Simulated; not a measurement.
## A computed series for LaWN3: response to strain

Take LaWN$_{3}$ (space group R-3c, No. 167; a = 5.633 Å, c = 13.617 Å (hexagonal axes); a centrosymmetric cell from a computed database, not the polar R3c phase known for this perovskite) as the base. Axes: x lies along a and z along c of the hexagonal cell.

Strains are applied to the cell and any free atomic positions relax; under stress the whole cell relaxes.

All numbers come from an electronic-structure code, PBEsol, PAW, cutoff 420 eV, without spin-orbit coupling.

Notes on the quantities. pressure: mean of the normal stresses, compression positive; energy relative to the base: free energy F.

| change | shortest interatomic distance | pressure | energy relative to the base |
|---|---|---|---|
| base | 3.786 bohr | 0.0 GPa | 0 meV/atom |
| isotropic strain +0.63 % | 3.808 bohr | -4.6 GPa | +3.5 meV/atom |
| uniaxial strain ε_xx = −4.58 % | 3.724 bohr | 12.4 GPa | +25 meV/atom |
| uniaxial strain ε_zz = −1.58 % | 3.770 bohr | 4.0 GPa | +4.0 meV/atom |
| uniaxial stress, 5 GPa tension along x | 3.776 bohr | – | +1.8 meV/atom |

Under 5 GPa tension along x the crystal relaxed into another structure, of space group Imma (No. 74), so that row is not the elastic response of the R-3c phase alone. Beyond what the load breaks, stability against distortions was not tested. All final runs are without spin polarisation.
